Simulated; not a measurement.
MgO2H2 (P-3m1, No. 164), treated with PBEsol (plane waves, PAW).

Run with plane-wave cutoff 500 eV, 18×18×10 k mesh (along the axes of the cell as run), gaussian smearing 0.02 eV, scalar-relativistic PAW data made under PBE.

Cell (relaxed at this level):

MgH2O2 is taken in the trigonal space group P-3m1 (No. 164), Pearson symbol hP5. Cell: a = b = 3.151 Å, c = 4.580 Å, α = β = 90.00°, γ = 120.00°. Mg on 1a sees 6 O at 2.095 Å (octahedral). H on 2d sees 1 O at 0.974 Å. O on 2d is coordinated by 1 H at 0.974 Å and 3 Mg at 2.095 Å (tetrahedral). (Neighbours: up to the widest gap in distance over summed covalent radii, below 1.35, at either atom; cation-cation and far metal-metal contacts left out.)

Estimate the band gap that the calculation returns.


- band gap = 4.37 eV (on the SCF k mesh)

The computed numbers hold no vibrational or temperature effects.

Cost on a shared machine: very roughly 110 core-seconds.

The program is a quantum-chemistry and plane-wave code.
